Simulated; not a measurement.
The reference is Cs2NaBiF6 (space group Fm-3m, No. 225; a = 9.352 Å).

(Cell as relaxed with PBE.)

Levels (PAW): PBE (420 eV, spin-orbit coupling left out); PBEsol (420 eV, spin-orbit coupling left out).

Each level relaxes its own structure.

```json
[
 {"base": "volume per atom", "PBE": "20.45 Å³", "PBEsol": "19.17 Å³"},
 {"base": "lattice parameter a", "PBE": "9.352 Å", "PBEsol": "9.154 Å"},
 {"base": "band gap", "PBE": "5.03 eV", "PBEsol": "4.96 eV"}
]
```

Perturbation: a hydrostatic pressure of 5 GPa.

```tsv
quantity	PBE	PBEsol
shift of the gap caused by the change	+0.02 eV	___
smallest direct gap	5.35 eV	___
lattice parameter a	8.978 Å	___
```

Question: Predict the PBEsol column.

Answer: 
- shift of the gap caused by the change, PBEsol: -0.04 eV
- smallest direct gap, PBEsol: 5.32 eV
- lattice parameter a, PBEsol: 8.828 Å

PBE's shift of the gap caused by the change lies 0.06 eV above PBEsol's; PBE's smallest direct gap lies 0.03 eV above PBEsol's; PBE's lattice parameter a lies 0.150 Å above PBEsol's (1.7 %). Neither level is exact; PBEsol is the comparison here, not a measurement.

Spin-orbit coupling, missing from the scalar runs, can matter with Bi. Load acts through the strain it causes; cell and atoms are relaxed under it. Whether these cells are dynamically stable was not tested. No other phases were tried under pressure.
